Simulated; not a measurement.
Base system: SnO2 (space group P4_2/nmc, No. 137; a = 3.558 Å, c = 5.403 Å; a hypothetical phase, not in the database extracts checked).

Calculations: PBEsol (PAW, without spin-orbit coupling).

One change was made to it. Results:

```tsv
quantity	base	after
smallest direct gap	1.04 eV	1.10 eV
gap character	indirect, M → Γ	indirect, M → Γ
electron mass	0.17 mₑ along c, 0.14 mₑ across (at Γ)	0.17 mₑ along c, 0.14 mₑ across (at Γ)
volume per atom	11.40 Å³	11.29 Å³
```

Question: Which change produced these results?
(A) pressure 10 GPa
(B) pressure 1.5 GPa
(C) pressure −2 GPa
(D) pressure 0.3 GPa

Answer: B, pressure 1.5 GPa. For comparison, the smallest direct gap in the other runs: pressure −2 GPa gives 0.95 eV; pressure 0.3 GPa gives 1.05 eV; pressure 10 GPa gives 1.42 eV.

Load acts through the strain it causes; cell and atoms are relaxed under it. Effective masses come from finite differences of ±0.01 Å⁻¹. Whether these cells are dynamically stable was not tested. No other phases were tried under pressure. No dispersion term is included in the PBEsol runs.
